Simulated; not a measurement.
## GaCuSe2: response to strain

The reference is GaCuSe₂ in the chalcopyrite structure (space group I-42d, No. 122; a = 5.570 Å, c = 11.075 Å). Axes: x, y, z lie along a, b, c of the conventional cell.

Strains are applied to the cell and any free atomic positions relax.

Level of theory: PBEsol, PAW, 420 eV (without spin-orbit coupling).

Notes on the quantities. energy relative to the base: free energy F; pressure: mean of the normal stresses, compression positive.

```tsv
change	energy relative to the base	shortest interatomic distance	band gap	pressure
base	0 meV/atom	2.381 Å	0.12 eV	0.00 GPa
uniaxial strain ε_xx = −3.00 %	+6.0 meV/atom	2.356 Å	0.26 eV	2.30 GPa
uniaxial strain ε_xx = −2.25 %	+3.3 meV/atom	2.362 Å	0.23 eV	1.69 GPa
uniaxial strain ε_xx = −1.50 %	+1.5 meV/atom	2.368 Å	0.19 eV	1.10 GPa
uniaxial strain ε_xx = −0.75 %	+0.4 meV/atom	2.375 Å	0.16 eV	0.54 GPa
```

No phonon test of stability was made. All final runs are without spin polarisation. A zero or small gap of GaCuSe2 can be the functional's error rather than a property of the material.
